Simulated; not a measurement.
# Worked sum: formation energy of BeS (P6₄22) from the elements

Consider the formation energy of BeS (P6₄22) from the elements. Reaction: S (Fddd) + Be (hcp) → BeS (P6₄22). A negative value means that the right-hand side lies lower. The value is per atom of the solid.

BeS (P6₄22), 6 atoms in the cell; this is a structure built by hand that this text hasn't matched to a measured one. Conventional cell: a = 3.406 Å, b = 3.406 Å, c = 7.719 Å, α = 90.00°, β = 90.00°, γ = 120.00°.

The program with PAW potentials; structures come from PBE+D3(BJ) relaxations, nuclei static, no net charge. The program runs with its default PAW set. Other levels take these structures, unless marked own geometry. The lattices are those relaxed with PBE+D3(BJ), so at other levels the solids can be strained, which adds to the spread. Larger cells are relaxed from a start prepared with the learned potential CHGNet, on a coarser mesh till forces fall under 0.03 eV/Å, which some starts already meet.

Total energies of the cells in eV, at zero smearing width. They compare only within one column; the weights balance every element.

```tsv
cell	atoms	weight	r2SCAN+D4	r2SCAN+D4 (own geometry)
BeS (P6₄22)	6	+32/3	-3003.33905	-3003.36210
S (Fddd)	32	−1	-28989.14945	-28989.20919
Be (hcp)	2	−16	-186.74548	-186.76462
```

r2SCAN+D4: 32/3 × (-3003.33905) − (-28989.14945) − 16 × (-186.74548) = -58.539 eV; dividing by 64 atoms gives -0.91 eV/atom.

r2SCAN+D4 (own geometry): 32/3 × (-3003.36210) − (-28989.20919) − 16 × (-186.76462) = -58.419 eV; dividing by 64 atoms gives -0.91 eV/atom.

What follows from the r2SCAN+D4 value: A formula unit of BeS has 2 atoms, so it forms with -0.9147 × 2 = -1.829 eV, or -176.5 kJ/mol at 96.485 kJ/mol per eV.
